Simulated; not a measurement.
C on the As site + 1 H in zinc-blende GaAs. All values below come from PBE, PAW (plane waves to 420 eV).

The input as run:

Input:
```yaml
crystal:
  lattice:
    - [11.4913092, 0.0, 0.0]
    - [0.0, 0.0, -11.4913092]
    - [0.0, 11.4913092, 0.0]
  atoms:
    - { symbol: Ga, position: [0.0042752962, -0.0008760394, 0.0001220303] }
    - { symbol: Ga, position: [-0.0281324248, 0.278174202, 0.2221383056] }
    - { symbol: Ga, position: [0.2377126225, 0.012292044, 0.2761783511] }
    - { symbol: Ga, position: [0.2508950457, 0.2457258831, 0.0001251491] }
    - { symbol: C, position: [0.1416249114, 0.1083816225, 0.3918703799] }
    - { symbol: As, position: [0.1276765928, 0.3795654872, 0.1207052207] }
    - { symbol: As, position: [0.3686628707, 0.122335885, 0.1328406425] }
    - { symbol: As, position: [0.368649732, 0.3674365382, 0.3779032789] }
    - { symbol: Ga, position: [0.0259223095, 0.0123109669, 0.4879269335] }
    - { symbol: Ga, position: [-0.0006595928, 0.2506820224, 0.7473478829] }
    - { symbol: Ga, position: [0.2521900827, -0.0021554543, 0.7510572056] }
    - { symbol: Ga, position: [0.2376721098, 0.2240979262, 0.4879052537] }
    - { symbol: As, position: [0.1250181343, 0.1249949065, 0.8731495042] }
    - { symbol: As, position: [0.1276591847, 0.3674332372, 0.6188966478] }
    - { symbol: As, position: [0.3739560512, 0.1231379088, 0.6242026816] }
    - { symbol: As, position: [0.3740878871, 0.3737997846, 0.8756500348] }
    - { symbol: Ga, position: [-0.00173877, 0.5043161475, -0.0040594516] }
    - { symbol: Ga, position: [-0.000656655, 0.7529158258, 0.2495975162] }
    - { symbol: Ga, position: [0.2509110554, 0.5001717262, 0.2545066026] }
    - { symbol: Ga, position: [0.2490788849, 0.752813797, 0.0043193779] }
    - { symbol: As, position: [0.1250182095, 0.6271128051, 0.3752656602] }
    - { symbol: As, position: [0.1276696239, 0.8813579958, 0.1328360898] }
    - { symbol: As, position: [0.3741044875, 0.6246404473, 0.1264533466] }
    - { symbol: As, position: [0.3739773258, 0.8760322274, 0.3771464474] }
    - { symbol: Ga, position: [0.0042661596, 0.5001615007, 0.5011586501] }
    - { symbol: Ga, position: [0.0003492731, 0.7518312021, 0.7484578329] }
    - { symbol: Ga, position: [0.2490849999, 0.4959282426, 0.7474471062] }
    - { symbol: Ga, position: [0.2521708038, 0.7491930695, 0.5024352182] }
    - { symbol: As, position: [0.1265407096, 0.6270407964, 0.8732193677] }
    - { symbol: As, position: [0.1268921809, 0.8760571488, 0.6242129521] }
    - { symbol: As, position: [0.3759008975, 0.6227368265, 0.6261515436] }
    - { symbol: As, position: [0.3759025094, 0.8741185604, 0.8775230408] }
    - { symbol: Ga, position: [0.4972056539, 0.0009351583, 0.0043207742] }
    - { symbol: Ga, position: [0.4970989631, 0.2506723884, 0.2495901687] }
    - { symbol: Ga, position: [0.749867023, -0.0008796938, 0.2545101988] }
    - { symbol: Ga, position: [0.7456969058, 0.2517578285, -0.0040556811] }
    - { symbol: As, position: [0.6229035926, 0.1249961624, 0.3752636988] }
    - { symbol: As, position: [0.623268983, 0.3753601173, 0.1249025012] }
    - { symbol: As, position: [0.8704563987, 0.1223616533, 0.1207070914] }
    - { symbol: As, position: [0.8704508547, 0.3795641317, 0.3779369429] }
    - { symbol: Ga, position: [0.5008118102, -0.0021529645, 0.5024329491] }
    - { symbol: Ga, position: [0.4981879216, 0.2496745732, 0.7484521187] }
    - { symbol: Ga, position: [0.7540805302, 0.0009318672, 0.7474555216] }
    - { symbol: Ga, position: [0.749857502, 0.2457346194, 0.5011627775] }
    - { symbol: As, position: [0.622976774, 0.1234795037, 0.8732223472] }
    - { symbol: As, position: [0.625387888, 0.3738099202, 0.6243510906] }
    - { symbol: As, position: [0.8825877041, 0.1223487112, 0.6189064714] }
    - { symbol: As, position: [0.8746508008, 0.3753712856, 0.8735131783] }
    - { symbol: Ga, position: [0.4986018595, 0.5004986391, -0.000232217] }
    - { symbol: Ga, position: [0.4982076795, 0.7518217579, 0.2506036036] }
    - { symbol: Ga, position: [0.7457037309, 0.5043093699, 0.2485102863] }
    - { symbol: Ga, position: [0.7495199109, 0.7514119091, -0.0002207206] }
    - { symbol: As, position: [0.6229771299, 0.6270341855, 0.3767767682] }
    - { symbol: As, position: [0.6253902034, 0.8759239113, 0.1264570374] }
    - { symbol: As, position: [0.8746611119, 0.6267405666, 0.1249057768] }
    - { symbol: As, position: [0.8825777381, 0.8813604516, 0.377907455] }
    - { symbol: Ga, position: [0.4972039608, 0.4959374142, 0.4993330643] }
    - { symbol: Ga, position: [0.5005232484, 0.7494976822, 0.7507741452] }
    - { symbol: Ga, position: [0.7495154092, 0.500509844, 0.7488502728] }
    - { symbol: Ga, position: [0.7540719289, 0.7528152298, 0.4993310024] }
    - { symbol: As, position: [0.6251579015, 0.6248621538, 0.8754144442] }
    - { symbol: As, position: [0.6272753475, 0.8741187749, 0.626147366] }
    - { symbol: As, position: [0.8762095107, 0.6246447139, 0.624350389] }
    - { symbol: As, position: [0.8762108795, 0.8759240639, 0.8756516806] }
    - { symbol: H, position: [0.0855624488, 0.1643965162, 0.3357405906] }
  host:
    repeats: [2, 2, 2]
    atoms:
      - { symbol: Ga, position: [0.0, 0.0, 0.0] }
      - { symbol: Ga, position: [0.0, 0.5, 0.5] }
      - { symbol: Ga, position: [0.5, 0.0, 0.5] }
      - { symbol: Ga, position: [0.5, 0.5, 0.0] }
      - { symbol: As, position: [0.25, 0.25, 0.75] }
      - { symbol: As, position: [0.25, 0.75, 0.25] }
      - { symbol: As, position: [0.75, 0.25, 0.25] }
      - { symbol: As, position: [0.75, 0.75, 0.75] }
basis:
  ecutwfc: 420
  ecutrho_ratio: 4
  xc_grid: 2
kpoints:
  mp_grid: { grid: [2, 2, 2], shift: [0.5, 0.5, 0.5] }
hamiltonian:
  xc: pbe
  dispersion: none
  pseudopotentials: { kind: paw }
scf:
  n_extra_bands: 35
  occupations: { method: fermi_dirac, width: 0.01 }
checkpoint:
  read: qp0m0.run
  write: qp0m0.mesh.run
  write_every: 1000
  write_wavefunctions: false
output:
  forces: true
  eigenvalues: true
  eigenstates:
    kpoints:
      - [0.0, 0.0, 0.0]
    e_range: [-1.2, 1.2]
    localisation: true
```

Output (later SCF tables left out, long numbers rounded):

```
WARN dft: RAYON_NUM_THREADS=8 ignored (pool sized by the plan → 8); use --threads N
Pseudopotentials: kind: paw
Pseudopotential: Ga, paw, valence charge 13
Pseudopotential: C, paw, valence charge 4
Pseudopotential: As, paw, valence charge 15
Pseudopotential: H, paw, valence charge 1
Functional definition: PBE
Crystal: 65 atoms, lattice volume = 1517.430 Å³
Basis set: ecut = 420 eV, 29423 PW (Γ), exchange–correlation on 160×160×160 points (8 copies of the dense FFT grid, shifted against one another)
Bands: 478, of which v1, the nominal top of the filled ones, is band 443 counted from 1 (442 counted from 0)
Symmetry: 1 space group operations
Space group: P1 (ITA 1), of the structure as read, at distance tolerance 1.1e-4 Å
k-points: 4 of 8 (time reversal used)
Initial density: read from a saved state, or passed on in memory by an earlier SCF of this step, an earlier step, the calling program or the single point that …
Stability of the state it starts from, as read at its close in the unpolarized treatment …
Initial wavefunctions: pseudopotential atomic-orbital guess
Eigensolver: davidson
Functional: x = pbe(κ = 0.804, μ = 0.219515), c = pbe(β = 0.066725)
iter 1 solved again at ethr=1.25e-7 eV; its pass at ethr=3.10e-3 eV (dr2=1.10e-3 eV) is discarded
SCF iter   1: F=—  HF=-271883.809705 eV  |F-HF|=—  |Δ(HF+E_count)|=         —  Δρ=1.73e-6  dr2=3.43e-8  ethr=1.25e-7  ⟨swp⟩=3.5  Hψ=11613  notcnv=0
all-band conjugate gradients solve this SCF's bands
preconditioner: auto → Resta (q_TF=auto, 2.494 Å⁻¹)
SCF iter   2: F=—  HF=-271883.809508 eV  |F-HF|=—  |Δ(HF+E_count)|=   1.97e-4  Δρ=1.24e-6  dr2=1.72e-8  ethr=3.87e-12  ⟨swp⟩=6.0  Hψ=8588  notcnv=0
SCF iter   3: F=-271883.809508 eV  HF=-271883.809508 eV  |F-HF|=3.49e-9  |Δ(HF+E_count)|=   6.29e-9  Δρ=6.62e-7  dr2=6.97e-9  ethr=1.94e-12  ⟨swp⟩=2.0  Hψ=6280  notcnv=0
SCF 1 converged in 3 iterations: F = -271883.809508 eV  dr2 = 6.97e-9
NSCF: frozen V_eff on 1 k-points
SCF converged after 3 iterations
Free energy (F): -271883.809508 eV
Harris-Foulkes:  -271883.809508 eV  (|F-HF|=3.49e-9)
Internal energy: -271883.809508 eV  (E = F + TS)
E sigma→0 (E₀):  -271883.809508 eV
Fermi energy:    7.753084 eV
--- Per-component energies (eV) ---
  E_band       = -10310.464536
  E_kinetic    = 6973.065241
  E_local      = -126447.657017  (includes V_loc(G=0)·N_el)
  E_nonlocal   = -7165.811264
  E_hartree    = 63341.618706
  E_xc         = -4704.582989
  E_vxc        = -4358.608072  (∫ρ·V_xc dr)
  E_paw        = -120645.507605  (= ΣΔE_a)
  E_vpaw       = -5994.674618  (= ΣTr[D̂ρ^β])
  E_aug_tail   = -0.004634  (compensation charges beyond the density's cutoff)
  E_ewald      = -83234.929946
  E_smearing   = -0.000000  (= −TS)
  E_closure    = -0.000000  (closes the sum)
  Σ components = -271883.809508   (vs F -271883.809508, Δ=0.00e0)
  [band-id]    e_kinetic+e_local+e_nonlocal+2·e_hartree+e_vxc+e_vpaw+e_augmentation_tail = -10310.452951   (vs E_band -10310.464536, Δ=1.16e-2)
--- Forces (eV/Å), atoms counted from 1 ---
  atom   1  Ga     0.00092375    -0.00127142     0.00044622
  atom   2  Ga     0.00189072     0.00054262     0.00268829
  atom   3  Ga    -0.00358417     0.00502635    -0.00391040
  atom   4  Ga     0.00060610    -0.00140011     0.00071237
  atom   5  C      0.00028825    -0.00251638     0.00204612
  atom   6  As     0.00053081    -0.00165231    -0.00165185
  atom   7  As    -0.00239006     0.00244119    -0.00132819
  atom   8  As    -0.00175360    -0.00085271     0.00239698
  atom   9  Ga     0.00408629    -0.00216503    -0.00343688
  atom  10  Ga    -0.00114937    -0.00108349    -0.00079847
  atom  11  Ga    -0.00198628    -0.00161156    -0.00131115
  atom  12  Ga    -0.00181553    -0.00109463     0.00381529
  atom  13  As     0.00059671    -0.00049917     0.00042931
  atom  14  As    -0.00057264    -0.00201784     0.00284379
  atom  15  As     0.00370262     0.00358727    -0.00351647
  atom  16  As     0.00132454    -0.00089576     0.00373881
  atom  17  Ga     0.00342129     0.00177886     0.00139507
  atom  18  Ga    -0.00117117    -0.00170869    -0.00115149
  atom  19  Ga     0.00000779     0.00143216    -0.00074357
  atom  20  Ga     0.00016799    -0.00211685     0.00230076
  atom  21  As     0.00060547     0.00093231    -0.00005752
  atom  22  As    -0.00134125     0.00248070    -0.00192855
  atom  23  As     0.00145935     0.00380369    -0.00108604
  atom  24  As     0.00369996    -0.00173463     0.00348986
  atom  25  Ga     0.00114317     0.00013071    -0.00163476
  atom  26  Ga    -0.00152157    -0.00310209    -0.00270540
  atom  27  Ga    -0.00017346     0.00267623    -0.00248400
  atom  28  Ga    -0.00109551    -0.00172410    -0.00189966
  atom  29  As     0.00056349     0.00021284     0.00063499
  atom  30  As    -0.00286228     0.00431049     0.00416918
  atom  31  As     0.00000604     0.00000919     0.00197131
  atom  32  As    -0.00047732     0.00198504    -0.00025084
  atom  33  Ga     0.00258327    -0.00214691     0.00001128
  atom  34  Ga    -0.00111871    -0.00113680    -0.00126610
  atom  35  Ga    -0.00145907     0.00126087     0.00017830
  atom  36  Ga     0.00165423     0.00140288     0.00282139
  atom  37  As    -0.00029151     0.00093585     0.00056814
  atom  38  As    -0.00080588    -0.00061379    -0.00069282
  atom  39  As    -0.00094934    -0.00133360     0.00055704
  atom  40  As    -0.00218856     0.00144273    -0.00179838
  atom  41  Ga    -0.00159977    -0.00186864    -0.00105623
  atom  42  Ga    -0.00245006    -0.00301850    -0.00135531
  atom  43  Ga    -0.00221622     0.00228618    -0.00006219
  atom  44  Ga    -0.00132637    -0.00000108     0.00075302
  atom  45  As     0.00004653     0.00003824     0.00050791
  atom  46  As    -0.00107674     0.00134359     0.00407446
  atom  47  As     0.00286091    -0.00207980    -0.00057438
  atom  48  As    -0.00073306    -0.00063307    -0.00009849
  atom  49  Ga     0.00052546    -0.00067093    -0.00049409
  atom  50  Ga    -0.00267885    -0.00250725    -0.00246654
  atom  51  Ga     0.00150294     0.00278632     0.00139147
  atom  52  Ga    -0.00045061    -0.00092346     0.00062274
  atom  53  As     0.00061279     0.00158237     0.00025922
  atom  54  As    -0.00101476     0.00405344     0.00145953
  atom  55  As    -0.00076512    -0.00049324    -0.00093244
  atom  56  As     0.00266711    -0.00083152    -0.00203618
  atom  57  Ga     0.00222499    -0.00042632    -0.00215804
  atom  58  Ga    -0.00171143    -0.00204721    -0.00152047
  atom  59  Ga    -0.00060495     0.00053085    -0.00071112
  atom  60  Ga    -0.00235558    -0.00042222     0.00256551
  atom  61  As     0.00152842     0.00122724     0.00151610
  atom  62  As     0.00194006     0.00016713    -0.00032694
  atom  63  As     0.00390183     0.00142606    -0.00060545
  atom  64  As     0.00374832    -0.00093419     0.00133292
  atom  65  H     -0.00312673    -0.00229889    -0.00363876
  max |Σ_I F_I| component: 8.21e-6 eV/Å
--- Band table (eV) ---
  k-point 0: bands = [bands 432 to 453 of 478] ["6.3066", "6.3235", "6.3529", "6.3714", "6.3958", "6.4758", "6.4887", "6.7179", "6.7476", "6.7819", "7.1766", "7.1916", "8.3921", "8.7093", "8.8367", "9.1150", "9.2093", "9.2516", "9.2747", "9.3914", "9.3935", "9.4512"]
  k-point 1: bands = [bands 432 to 453 of 478] ["6.3065", "6.3235", "6.3529", "6.3714", "6.3958", "6.4758", "6.4887", "6.7178", "6.7476", "6.7819", "7.1766", "7.1916", "8.3920", "8.7094", "8.8367", "9.1150", "9.2093", "9.2516", "9.2747", "9.3914", "9.3936", "9.4512"]
  k-point 2: bands = [bands 432 to 453 of 478] ["6.3152", "6.3152", "6.3730", "6.3730", "6.4015", "6.4822", "6.4823", "6.7113", "6.7114", "6.8166", "7.1908", "7.1908", "8.2975", "8.6590", "8.8678", "9.0861", "9.1640", "9.1641", "9.3563", "9.3563", "9.3691", "9.4803"]
  k-point 3: bands = [bands 432 to 453 of 478] ["6.3065", "6.3235", "6.3529", "6.3715", "6.3958", "6.4758", "6.4887", "6.7178", "6.7476", "6.7819", "7.1765", "7.1916", "8.3920", "8.7095", "8.8367", "9.1150", "9.2093", "9.2516", "9.2747", "9.3913", "9.3936", "9.4511"]
```
